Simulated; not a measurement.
**Molecular dynamics of WSe2, 1290 K**

System: WSe2 (2H layers), cell W32Se64, started from the crystal [in the run: it stayed crystalline; mean temperature 1289 K (target 1290 K); density 9.16 g/cm³, volume +3 % from the start crystal's; mean pressure 0.7 GPa against a target of 0; under uneven stress (diagonal components 1.4 GPa apart)].

These are PBE + D3(BJ), large-core Se (plane waves, PAW) values and carry that method's errors.

number of atoms: 96
time step: 3.0 fs; target pressure 0 GPa
sampled time: 2.4 ps (NVE); in preparation the cell's angles were held
plane-wave cutoff: 420 eV
k-points: Γ only
Fermi-Dirac width: 0.111 eV
spin: not polarised; no spin-orbit coupling

```json
{
 "mean_temperature": "1289 ± 2 K",
 "mean_pressure": "0.72 ± 0.05 GPa",
 "volume_per_atom": "20.7 Å³",
 "density": "9.16 g/cm³",
 "first peak of g(Se-Se)": "3.32 Å, height 3.7",
 "first peak of g(Se-W)": "2.54 Å, height 8.5",
 "first minimum of g(Se-W)": "near 3.3 Å (within a stretch where g is nil)",
 "first peak of g(W-W)": "3.29 Å, height 7.7",
 "coordination of Se (bonds up to Se-W 3.30 Å)": "3.00 (3-fold 100 %)",
 "coordination of W (bonds up to Se-W 3.30 Å)": "6.00 (6-fold 100 %)",
 "W-Se-W angle": "mean 80°, spread 5°, most frequent near 80°",
 "Se-W-Se angle": "mean 103°, spread 27°, most frequent near 82°",
 "state": "no diffusion is seen within 2.4 ps, and the crystal keeps its order",
 "mean vibrational (phonon) frequency": "5.4 THz",
 "list of vibrational (phonon) peaks (above a quarter of the tallest; of peaks within two resolution widths the taller alone)": "3.0, 6.3 THz (resolution 0.8 THz)",
 "Kohn-Sham gap at the supercell's Γ point, along the run": "mean 0.78 eV, spread 0.05, from 0.64 to 0.90 eV"
}
```

Preparation at the same level, by Langevin dynamics: warm 0.12 ps from 2580 K to 1290 K; settle 0.61 ps at 1290 K, volume free; hold 0.18 ps at 1290 K. The cell wasn't fully relaxed to the target pressure: the run's mean is 0.7 GPa. A crystal that survives a few picoseconds in a small periodic cell needn't be the stable phase at this temperature. On the run's last frame a denser k-mesh moved the forces by 0.038 eV/Å rms, the static pressure by -0.37 GPa and the free energy by -20 meV/atom, which is about how far such values are converged. Warnings of the run: datasets by core, stress scf threshold loose, symmetry auto disabled.

The run lasts picoseconds, in a cell of about a nanometre.
